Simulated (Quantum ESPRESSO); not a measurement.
**Several settings converged on Ti (P-3m1, 2 atoms in the cell)**

```
Ti
1.0
    1.46762    -2.54200     0.00000
    1.46762     2.54200     0.00000
    0.00000     0.00000     4.65660
Ti
2
Cartesian
  1.46762   0.84734   1.21415
  1.46762  -0.84734   3.49245
```

Base method: LDA (PZ), GBRV 1.5 ultrasoft (LDA) pseudopotentials (plane waves; Quantum ESPRESSO).

Base settings: ecutwfc = 50 Ry; ecutrho = 400 Ry; occupations = smearing; smearing = fd; degauss = 0.0073499 Ry; potentials = {Ti: ti_lda_v1.4.uspp.F.UPF}; K_POINTS = automatic 7 7 3 0 0 0; conv_thr = 1e-10 Ry.

The count of work is k-points × plane waves × bands × iterations; it is no time. Core times come from one kind of shared machine, to one figure; runs under 30 s give none.

**Shifted k-point meshes**

Only quantities that move along the ladder and can be compared are tabulated.

| K_POINTS | free energy less the last step's (meV/atom) | pressure (GPa) | largest difference of a force vector from the last step's (eV/Å) | count of work / last |
|---|---|---|---|---|
| automatic 2 2 1 1 1 1 | 619.69 | 2.21 | 0.218 | 0.0017 |
| automatic 3 3 2 1 1 1 | -32.60 | -8.12 | 0.001 | 0.0051 |
| automatic 4 4 3 1 1 1 | -3.34 | -8.37 | 0.006 | 0.014 |
| automatic 6 6 3 1 1 1 | -5.93 | -8.44 | 0.018 | 0.026 |
| automatic 7 7 4 1 1 1 | 1.62 | -8.12 | 0.004 | 0.048 |
| automatic 20 20 11 1 1 1 | 0.00 | -8.11 | 0.000 | 1.0 |

Coarsest K_POINTS that holds the pressure within 0.1 GPa of the last step, with all finer ones: automatic 7 7 4 1 1 1, at 0.048 of the last step's count of work; the step before is off by 0.33 GPa.

Coarsest K_POINTS that holds the forces within 0.01 eV/Å of the last step, with all finer ones: automatic 7 7 4 1 1 1, at 0.048 of the last step's count of work; the step before is off by 0.018 eV/Å.

Coarsest K_POINTS that holds the free energy within 5 meV/atom of the last step, with all finer ones: automatic 7 7 4 1 1 1, at 0.048 of the last step's count of work; the step before is off by 5.9 meV/atom.

**The width of Fermi-Dirac smearing**

In this ladder: K_POINTS = automatic 12 12 5 0 0 0.

Narrow widths need finer meshes than wide ones, so the last steps can hold mesh noise.

Only quantities that move along the ladder and can be compared are tabulated; pressure and forces are left out, as mesh noise rules them at narrow widths.

| degauss | free energy less the last step's (meV/atom) | energy extrapolated to zero width less the last step's (meV/atom) |
|---|---|---|
| 0.073499 Ry | -2220.73 | -303.69 |
| 0.036749 Ry | -588.70 | 7.05 |
| 0.02205 Ry | -187.89 | 17.08 |
| 0.0073499 Ry | 0.00 | 0.00 |

Widest degauss that holds the free energy within 5 meV/atom: not settled: the last two steps still differ by 190 meV/atom, over half the tolerance, so the ladder does not show it.

Widest degauss that holds the energy extrapolated to zero width within 2 meV/atom: not settled: the last two steps still differ by 17 meV/atom, over half the tolerance, so the ladder does not show it.

The extrapolation to zero width removes most of the smearing's effect on the energy.

**The mesh under tetrahedron occupations**

In this ladder: occupations = tetrahedra_opt; smearing = default; degauss = default.

Only quantities that move along the ladder and can be compared are tabulated.

```csv
K_POINTS,free energy less the last step's (meV/atom),pressure (GPa),largest difference of a force vector from the last step's (eV/Å),count of work / last,core time / last (rough)
automatic 5 5 3 0 0 0,8.90,-8.18,0.064,0.0078,–
automatic 7 7 4 0 0 0,7.97,-8.21,0.030,0.018,–
automatic 8 8 5 0 0 0,6.24,-8.21,0.014,0.026,–
automatic 13 13 7 0 0 0,1.58,-8.26,0.006,0.076,0.2
automatic 19 19 11 0 0 0,0.47,-8.28,0.003,0.27,0.4
automatic 30 30 17 0 0 0,0.00,-8.29,0.000,1.0,1
```

Coarsest K_POINTS that holds the pressure within 0.05 GPa of the last step, with all finer ones: automatic 13 13 7 0 0 0, at 0.076 of the last step's count of work and about 0.2 of the last step's time; the step before is off by 0.07 GPa.

Coarsest K_POINTS that holds the free energy within 5 meV/atom of the last step, with all finer ones: automatic 13 13 7 0 0 0, at 0.076 of the last step's count of work and about 0.2 of the last step's time; the step before is off by 6.2 meV/atom.

Coarsest K_POINTS that holds the forces within 0.02 eV/Å of the last step, with all finer ones: automatic 8 8 5 0 0 0, at 0.026 of the last step's count of work; the step before is off by 0.030 eV/Å.

Two neighbours can agree and both be off: automatic 5 5 3 0 0 0 and automatic 7 7 4 0 0 0 differ by 0.92 meV/atom in the free energy, yet lie 8.90 and 7.97 meV/atom from the last step.

On the base run: the starting cell has typed, rounded lattice constants, without a prior relaxation at this level. Its lattice was rescaled by up to half a per cent. One atom was moved a little off its site on purpose. Spin polarisation is off. In the base run, with a pressure of about -8 GPa the cell is away from its equilibrium volume at this level. Without a gap this mesh is coarse (it stands for a supercell whose shortest vector is 14 Å).

Left out of this page: 2 runs of the series outside the window shown, repeating another row's setting, or not comparable.
